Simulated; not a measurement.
Start of a relaxation of (MgSe)7/(HgS)7 zinc blende (110) superlattice on MgSe (MgSe and HgS held in this type, which need not be the stable form):

```yaml
crystal:
  lattice:
    - [4.23930, 0.00000, 0.00000]
    - [0.00000, 5.99490, 0.00000]
    - [0.00000, 0.00000, 29.71710]
  atoms:
    - { symbol: Mg, position: [0.00000, 0.00000, 0.00000] }
    - { symbol: Se, position: [0.50000, 0.25000, 0.00000] }
    - { symbol: Mg, position: [0.50000, 0.50000, 0.07133] }
    - { symbol: Se, position: [0.00000, 0.75000, 0.07133] }
    - { symbol: Mg, position: [0.00000, 0.00000, 0.14265] }
    - { symbol: Se, position: [0.50000, 0.25000, 0.14265] }
    - { symbol: Mg, position: [0.50000, 0.50000, 0.21398] }
    - { symbol: Se, position: [0.00000, 0.75000, 0.21398] }
    - { symbol: Mg, position: [0.00000, 0.00000, 0.28531] }
    - { symbol: Se, position: [0.50000, 0.25000, 0.28531] }
    - { symbol: Mg, position: [0.50000, 0.50000, 0.35664] }
    - { symbol: Se, position: [0.00000, 0.75000, 0.35664] }
    - { symbol: Mg, position: [0.00000, 0.00000, 0.42796] }
    - { symbol: Se, position: [0.50000, 0.25000, 0.42796] }
    - { symbol: Hg, position: [0.50000, 0.50000, 0.49939] }
    - { symbol: S, position: [0.00000, 0.75000, 0.49939] }
    - { symbol: Hg, position: [0.00000, 0.00000, 0.57092] }
    - { symbol: S, position: [0.50000, 0.25000, 0.57092] }
    - { symbol: Hg, position: [0.50000, 0.50000, 0.64245] }
    - { symbol: S, position: [0.00000, 0.75000, 0.64245] }
    - { symbol: Hg, position: [0.00000, 0.00000, 0.71398] }
    - { symbol: S, position: [0.50000, 0.25000, 0.71398] }
    - { symbol: Hg, position: [0.50000, 0.50000, 0.78551] }
    - { symbol: S, position: [0.00000, 0.75000, 0.78551] }
    - { symbol: Hg, position: [0.00000, 0.00000, 0.85704] }
    - { symbol: S, position: [0.50000, 0.25000, 0.85704] }
    - { symbol: Hg, position: [0.50000, 0.50000, 0.92857] }
    - { symbol: S, position: [0.00000, 0.75000, 0.92857] }
```

All values below come from PBE (plane waves to 420 eV, PAW). Spin–orbit coupling is left out. Its k-point mesh 7×5×1, Fermi–Dirac width 0.01 eV.

Held fixed: cell quantities a, b, angles; free forces relaxed under 0.02 eV/Å.

**Question.** What does it relax into, and how much energy is released?

**Answer.** The energy falls by 0.142 eV, and the end has space group Pmm2, which the start had and the run cannot lower.

```yaml
crystal:
  lattice:
    - [4.23930, 0.00000, 0.00000]
    - [0.00000, 5.99490, 0.00000]
    - [0.00000, 0.00000, 29.59687]
  atoms:
    - { symbol: Mg, position: [0.00000, 0.98675, 0.99782] }
    - { symbol: Se, position: [0.50000, 0.23421, 0.00089] }
    - { symbol: Mg, position: [0.50000, 0.49125, 0.07126] }
    - { symbol: Se, position: [0.00000, 0.74050, 0.07031] }
    - { symbol: Mg, position: [0.00000, 0.99033, 0.14213] }
    - { symbol: Se, position: [0.50000, 0.24001, 0.14258] }
    - { symbol: Mg, position: [0.50000, 0.49083, 0.21398] }
    - { symbol: Se, position: [0.00000, 0.74090, 0.21398] }
    - { symbol: Mg, position: [0.00000, 0.99033, 0.28583] }
    - { symbol: Se, position: [0.50000, 0.24001, 0.28539] }
    - { symbol: Mg, position: [0.50000, 0.49125, 0.35671] }
    - { symbol: Se, position: [0.00000, 0.74050, 0.35766] }
    - { symbol: Mg, position: [0.00000, 0.98675, 0.43015] }
    - { symbol: Se, position: [0.50000, 0.23421, 0.42708] }
    - { symbol: Hg, position: [0.50000, 0.50782, 0.49928] }
    - { symbol: S, position: [0.00000, 0.75867, 0.49935] }
    - { symbol: Hg, position: [0.00000, 0.01167, 0.57065] }
    - { symbol: S, position: [0.50000, 0.26084, 0.57129] }
    - { symbol: Hg, position: [0.50000, 0.51278, 0.64256] }
    - { symbol: S, position: [0.00000, 0.76222, 0.64236] }
    - { symbol: Hg, position: [0.00000, 0.01229, 0.71398] }
    - { symbol: S, position: [0.50000, 0.26191, 0.71398] }
    - { symbol: Hg, position: [0.50000, 0.51278, 0.78541] }
    - { symbol: S, position: [0.00000, 0.76222, 0.78560] }
    - { symbol: Hg, position: [0.00000, 0.01167, 0.85731] }
    - { symbol: S, position: [0.50000, 0.26084, 0.85667] }
    - { symbol: Hg, position: [0.50000, 0.50782, 0.92868] }
    - { symbol: S, position: [0.00000, 0.75867, 0.92862] }
```
